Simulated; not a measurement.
```xyz
9
Lattice="16.0000 0.0000 0.0000 0.0000 15.0000 0.0000 0.0000 0.0000 2.1985" Properties=species:S:1:pos:R:3 pbc="T T T"
Be     6.2027     5.8123     2.1985
Be     6.2027     9.1877     2.1985
Be     5.7049     7.5000     1.0992
Be     7.8908     5.3156     1.0992
Be     7.8908     9.6844     1.0992
Be     7.8908     7.5000     0.0000
Be     9.5789     5.8121     2.1985
Be     9.5789     9.1879     2.1985
Be    10.0763     7.5000     1.0992
```

Calculation: PBE (plane waves to 420 eV, PAW). Mesh 1×1×28. No spin polarisation. One-dimensional cell, images about 11 Å apart. A model structure. Only distortions within the start's symmetry and period were free. Buckling under compression is shut out by symmetry and the short period.

Question: Say what this body is, and give its properties.

Answer: Bare Be wire along [11-20], 9 atoms a period. An idealised model, cut from the bulk lattice.
```
Quantity                                                        Value
-----------------------------------------------  --------------------
largest distance between nuclei across the axis                4.77 Å
energy over the bulk Be                                 +654 meV/atom
PBE gap                                          none (under 0.01 eV)
work function (PBE)                                           5.00 eV
axial stiffness dF/dε                                          101 nN
```
